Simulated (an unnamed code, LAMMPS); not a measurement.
## Random Si-Ge alloy, 4x4x4 cubic cells, lattice parameter by Vegard's rule

Cell 21.95 × 21.95 × 21.95 Å, Si483Ge29, 512 atoms. Prepared with Tersoff's 1989 multicomponent potential (SiCGe.tersoff) in LAMMPS: minimisation. 

That structure was relaxed on with PBE, support functions at accuracy medium on the grid of 370 eV run with the unnamed code. Basis: localised support functions (accuracy medium) on a full density matrix. k-points: zone centre alone; occupations: Fermi-Dirac, 0.020 eV; spin polarisation not allowed. Scalar-relativistic, no spin-orbit coupling.

Question: What does DFT change in the classical structure?

Answer: The energy falls by 0.1 meV an atom over 2 steps; atoms move by 0.005 Å root mean square, 0.01 Å at most. The cell was held fixed, and forces above 0.02 eV/Å remain on some atoms, so these are the changes of the first steps and not those to the full PBE minimum.
```tsv
quantity	classical minimum	after DFT steps
4-fold atoms (%)	100.0	100.0
spread of bond angles (°)	0.5	0.6
```
